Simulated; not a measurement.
# How far PBE and r2SCAN part for Cs2O2, pressure 0.3 GPa

Take Cs₂O₂ (space group Immm, No. 71; a = 4.3777 Å, b = 6.5867 Å, c = 7.6433 Å; a cell from a computed database, its experimental status unchecked; with O–O pairs, as in a peroxide) as the base.

(Cell as relaxed with PBE.)

Levels (PAW, earlier PAW set): PBE (420 eV, no spin-orbit coupling); r2SCAN (500 eV, no spin-orbit coupling).

Each level relaxes its own structure.

```tsv
base	PBE	r2SCAN
volume per atom	27.55 Å³	26.29 Å³
band gap	1.67 eV	2.13 eV
```

Perturbation: a hydrostatic pressure of 0.3 GPa.

```csv
quantity,PBE,r2SCAN
band gap,1.70 eV,2.16 eV
shift of the gap caused by the change,+0.03 eV,+0.03 eV
smallest direct gap,1.77 eV,2.22 eV
```

PBE's band gap lies 0.452 eV below r2SCAN's; PBE's smallest direct gap lies 0.456 eV below r2SCAN's; the two agree on the shift of the gap caused by the change. Neither level is exact; r2SCAN is the comparison here, not a measurement.

Load acts through the strain it causes; cell and atoms are relaxed under it. Whether these cells are dynamically stable was not tested.
